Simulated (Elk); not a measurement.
# Elk run on CdF₂ (Fm-3m, 3 atoms in the cell): self-consistent single point

Method: PBEsol, all-electron FP-LAPW, Elk's shipped species files, APW+lo basis with extra local orbitals (Elk 10.2.4).

Input as run:

```
tasks
  0

xctype
  22

tforce
  .true.

rgkmax
  7.5

gmaxvr
  18.0

lmaxapw
  10

lmaxo
  8

nxlo
  2

lorbcnd
  .true.

lradstp
  2

nrmtscf
  2.0

rmtscf
  0.91

lmaxi
  4

stype
  3

swidth
  0.000734986

avec
    0.0000000000    5.1415177070    5.1415177070
    5.1415177070    0.0000000000    5.1415177070
    5.1415177070    5.1415177070    0.0000000000

atoms
  2   : nspecies
  'Cd.in'   : spfname
  1   : natoms; atposl, bfcmt below
  0.0000000000  0.0000000000  0.0000000000    0.0 0.0 0.0
  'F.in'   : spfname
  2   : natoms; atposl, bfcmt below
  0.2500000000  0.2500000000  0.2500000000    0.0 0.0 0.0
  0.7500000000  0.7500000000  0.7500000000    0.0 0.0 0.0

ngridk
  7 7 7
```

The program printed (abridged):

```
│ Elk code version 10.2.4 │

All units are atomic (Hartree, Bohr, etc.)

│ Ground-state run starting from atomic densities │

Lattice vectors :
   0.000000000       5.141517707       5.141517707
   5.141517707       0.000000000       5.141517707
   5.141517707       5.141517707       0.000000000

Unit cell volume      :    271.8341423
Brillouin zone volume :   0.9125057336

Muffin-tin inner radius fraction :   0.1000000000E-01

Nuclei treated as point charges

Species :    1 (Cd)
 parameters loaded from : Cd.in
 name : cadmium
 nuclear charge    :   -48.00000000
 electronic charge :    48.00000000
 atomic mass :    204912.7175
 muffin-tin radius :    2.366000000
 number of radial points in muffin-tin :   1199
 atomic positions (lattice), magnetic fields (Cartesian) :
   1 :   0.00000000  0.00000000  0.00000000    0.00000000  0.00000000  0.00000000

Species :    2 (F)
 parameters loaded from : F.in
 name : fluorine
 nuclear charge    :   -9.000000000
 electronic charge :    9.000000000
 atomic mass :    34631.97042
 muffin-tin radius :    1.820000000
 number of radial points in muffin-tin :    599
 atomic positions (lattice), magnetic fields (Cartesian) :
   1 :   0.25000000  0.25000000  0.25000000    0.00000000  0.00000000  0.00000000
   2 :  -0.25000000 -0.25000000 -0.25000000    0.00000000  0.00000000  0.00000000

Total number of atoms per unit cell :    3

Spin treatment :
 spin-unpolarised

Number of Bravais lattice symmetries :   48
Number of crystal symmetries         :   48
Crystal has inversion symmetry
Real symmetric eigensolver will be used

k-point grid :      7     7     7
k-point offset :    0.000000000       0.000000000       0.000000000
k-point set is reduced with full crystal symmetry group
Total number of k-points :       20

Muffin-tin radius times maximum |G+k| :    7.500000000
 using average radius
Maximum |G+k| for APW functions       :    3.746253746
   [... lines left out ...]
Maximum |G| for potential and density :    18.00000000
 potential will be trimmed for |G| > 2 gkmax
Constant for pseudocharge density :   11
Radial integration step length :    2

G-vector grid sizes :     42    42    42
Number of G-vectors :    26717

Maximum angular momentum used for
 APW functions                      :   10
 outer part of muffin-tin           :    8
 inner part of muffin-tin           :    4

Total nuclear charge    :   -66.00000000
Total core charge       :    34.00000000
Total valence charge    :    32.00000000
Total excess charge     :    0.000000000
Total electronic charge :    66.00000000

Effective Wigner radius, rₛ :   0.9943909263

Number of empty states         :   12
Total number of valence states :   28
Total number of core states    :   34

Conduction state local-orbitals added automatically
Total number of local-orbitals :  316

Exchange-correlation functional :     22     0     0
 PBEsol, Phys. Rev. Lett. 100, 136406 (2008)
 gradient requirement :    1
 generalised gradient approximation (GGA)

Smearing type :    3
 Fermi-Dirac
Smearing width :   0.7349860000E-03
Effective electronic temperature (K) :    232.0902224

Mixing type :    3
 Broyden mixing, J. Phys. A: Math. Gen. 17, L317 (1984)

Kohn-Sham potential initialised from atomic data
│ Self-consistent loop started │
│ Loop number : 1 │
 total energy                :     -5799.20626099
│ Loop number : 2 │
 total energy                :     -5799.19705861
RMS change in Kohn-Sham potential (target) :   0.6609172372     (  0.1000000000E-05)
Absolute change in total energy (target)   :   0.9202372476E-02 (  0.1000000000E-03)
│ Loop number : 3 │
 total energy                :     -5798.82312398
RMS change in Kohn-Sham potential (target) :   0.6343100150     (  0.1000000000E-05)
Absolute change in total energy (target)   :   0.3762352263     (  0.1000000000E-03)
│ Loop number : 4 │
 total energy                :     -5795.14134962
RMS change in Kohn-Sham potential (target) :   0.2690247453     (  0.1000000000E-05)
Absolute change in total energy (target)   :    3.775833168     (  0.1000000000E-03)
│ Loop number : 5 │
 total energy                :     -5793.52165622
RMS change in Kohn-Sham potential (target) :   0.8591945379E-01 (  0.1000000000E-05)
Absolute change in total energy (target)   :    2.563651690     (  0.1000000000E-03)
   [... lines left out ...]
Absolute change in total energy (target)   :   0.3851118274E-02 (  0.1000000000E-03)
│ Loop number : 12 │
 total energy                :     -5792.73260457
RMS change in Kohn-Sham potential (target) :   0.1674946927E-05 (  0.1000000000E-05)
Absolute change in total energy (target)   :   0.1836257953E-02 (  0.1000000000E-03)
│ Loop number : 13 │
 total energy                :     -5792.73251983
RMS change in Kohn-Sham potential (target) :   0.5774680513E-06 (  0.1000000000E-05)
Absolute change in total energy (target)   :   0.5438098360E-03 (  0.1000000000E-03)
│ Loop number : 14 │
 total energy                :     -5792.73250278
RMS change in Kohn-Sham potential (target) :   0.2338312434E-06 (  0.1000000000E-05)
Absolute change in total energy (target)   :   0.1529946730E-03 (  0.1000000000E-03)
│ Loop number : 15 │
 total energy                :     -5792.73249938
RMS change in Kohn-Sham potential (target) :   0.1315840527E-06 (  0.1000000000E-05)
Absolute change in total energy (target)   :   0.4165723931E-04 (  0.1000000000E-03)
Convergence targets achieved

│ Loop number : 16 │

Energies :
 Fermi                       :     0.365501926679E-01
 sum of eigenvalues          :     -3458.47683301
 electron kinetic            :      6062.81456484
 core electron kinetic       :      5826.21419329
 Coulomb                     :     -11683.1798727
 Coulomb potential           :     -9294.99641579
 nuclear-nuclear             :     -536.415408387
 electron-nuclear            :     -12998.5325128
 Hartree                     :      1851.76804853
 Madelung                    :     -7035.68166481
 xc potential                :     -226.294982060
 exchange                    :     -168.733170975
 correlation                 :     -3.63401835631
 electron entropic           :    -0.168060476820E-11
 total energy                :     -5792.73249719

Density of states at Fermi energy :   0.1360630151E-06
 (states/Hartree/unit cell)

Estimated indirect band gap :   0.1062795219
 from k-point     20 to k-point      1
Estimated direct band gap   :   0.1235150474
 at k-point      1

Charges :
 core                        :    34.00000000
 valence                     :    32.00000000
 interstitial                :    2.653681725
 muffin-tins (core leakage)
  species :    1 (Cd)
   atom    1                 :    45.97019136     (  0.8505458170E-03)
  species :    2 (F)
   atom    1                 :    8.688063457     (  0.3920963554E-09)
   atom    2                 :    8.688063457     (  0.3920963554E-09)
 total in muffin-tins        :    63.34631827
 total calculated charge     :    65.99928934
 total charge                :    66.00000000
 error                       :   0.7106586046E-03

│ Self-consistent loop stopped │

Forces :
 species :    1 (Cd)
  atom :    1
   Hellmann-Feynman          :    -0.00000000    0.00000000    0.00000000
   IBS                       :     0.00000000   -0.00000000   -0.00000000
   total force               :    -0.00000000    0.00000000   -0.00000000
   total magnitude           :     0.00000000
 species :    2 (F)
  atom :    1
   Hellmann-Feynman          :     0.00000000    0.00000000   -0.00000000
   IBS                       :    -0.00000000   -0.00000000    0.00000000
   total force               :     0.00000000   -0.00000000    0.00000000
   total magnitude           :     0.00000000
  atom :    2
   Hellmann-Feynman          :     0.00000000   -0.00000000   -0.00000000
   IBS                       :    -0.00000000    0.00000000    0.00000000
   total force               :    -0.00000000    0.00000000    0.00000000
   total magnitude           :     0.00000000
```

The run converged in 16 iterations. The count includes the last loop, which Elk runs after its targets are met.

The starting cell comes from a database of computed structures (which also holds hypothetical and non-ambient phases and stackings), without a prior relaxation at this level. Its lattice was rescaled by a random factor within 2.5 % of one. Values depend on the basis (sphere radii, cutoffs, local orbitals), which need not be converged.
